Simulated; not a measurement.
# Ag3SI, response to strain

Start from Ag₃SI in the anti-perovskite structure (space group Pm-3m, No. 221).

```
Ag3SI
1.0
    4.86867     0.00000     0.00000
    0.00000     4.86867     0.00000
    0.00000     0.00000     4.86867
Ag S I
3 1 1
Direct
  0.50000   0.50000   0.00000
  0.00000   0.50000   0.50000
  0.50000   0.00000   0.50000
  0.50000   0.50000   0.50000
  0.00000   0.00000   0.00000
```

Cartesian axes are those of the cell as printed.

Strains are applied to the cell and any free atomic positions relax; under biaxial strain the out-of-plane vector relaxes too.

Levels (PAW): PBEsol (420 eV, spin-orbit coupling left out); HSE06 (420 eV, scalar-relativistic without spin-orbit coupling).

Band gaps by level, all at the geometries relaxed with PBEsol:

```json
[
 {"case": "base", "PBEsol": "0.71 eV", "HSE06": "1.83 eV"},
 {"case": "biaxial strain +2.10 %, plane normal [001], relaxed out of plane", "PBEsol": "0.63 eV", "HSE06": "1.75 eV"},
 {"case": "isotropic strain −3.59 %", "PBEsol": "0.68 eV", "HSE06": "1.87 eV"},
 {"case": "uniaxial strain ε_zz = +6.00 %", "PBEsol": "0.53 eV", "HSE06": "1.67 eV"}
]
```

Single points use the geometry relaxed with PBEsol. HSE06 was sampled on its mesh, a few special points and the semilocal edge points, so its gap is an upper bound. Spin-orbit coupling, missing from the scalar runs, can matter with I. No phonon test of stability was made. Symmetry held every atom on its ideal site in all four cases, so the off-centre shifts of Ag known in real Ag₃SI, which can change the gap, are left out.
